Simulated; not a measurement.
# Point defects in CdO

The reference is a 24-atom supercell of CdO in the rock salt structure (space group Fm-3m, No. 225) at its relaxed geometry.

```
CELL_PARAMETERS angstrom
      0.00000     4.69023     4.69023
      4.69023    -4.69023     4.69023
      4.69023     4.69023     0.00000
ATOMIC_POSITIONS crystal
  O  0.00000 0.00000 0.00000
  O  0.00000 0.00000 0.50000
  O  0.16667 0.33333 0.16667
  O  0.16667 0.33333 0.66667
  O  0.33333 0.66667 0.33333
  O  0.33333 0.66667 0.83333
  O  0.50000 0.00000 0.00000
  O  0.50000 0.00000 0.50000
  O  0.66667 0.33333 0.16667
  O  0.66667 0.33333 0.66667
  O  0.83333 0.66667 0.33333
  O  0.83333 0.66667 0.83333
  Cd 0.33333 0.16667 0.33333
  Cd 0.33333 0.16667 0.83333
  Cd 0.50000 0.50000 0.50000
  Cd 0.50000 0.50000 0.00000
  Cd 0.66667 0.83333 0.66667
  Cd 0.66667 0.83333 0.16667
  Cd 0.83333 0.16667 0.33333
  Cd 0.83333 0.16667 0.83333
  Cd 0.00000 0.50000 0.50000
  Cd 0.00000 0.50000 0.00000
  Cd 0.16667 0.83333 0.66667
  Cd 0.16667 0.83333 0.16667
```

One neutral defect a cell, atoms relaxed at fixed cell.

Level of theory: plane-wave PAW DFT at the PBEsol level (unnamed code 420 eV), spin-orbit coupling left out.

| variant | largest displacement of a host atom from its site in the perfect cell | pressure |
|---|---|---|
| perfect supercell | – | 0.0 GPa |
| Mn on a Cd site | (withheld) | (withheld) |
| O on a Cd site (antisite), symmetric start | 0.16 Å | -2.2 GPa |
| Sn on a Cd site, symmetric start | 0.21 Å | 2.9 GPa |

Task: Some entries are withheld; estimate them.

Result: 
- Mn on a Cd site, largest displacement of a host atom from its site in the perfect cell: 0.39 Å
- Mn on a Cd site, pressure: -0.6 GPa

In so small a cell the defect repeats every few ångströms: this is an ordered compound, not a dilute defect. The mesh was chosen for an insulator and is coarse for the gapless case. Defects with a symmetric start kept the site's symmetry and may sit on a saddle; the others started slightly shaken. No Hubbard U is applied and the magnetic state is the run's own (MnCd11O12 magnetic); other magnetic orders, which need larger cells, were not tried and can change the gap. Spin-polarised in the final run: Mn on a Cd site; the other runs are not.
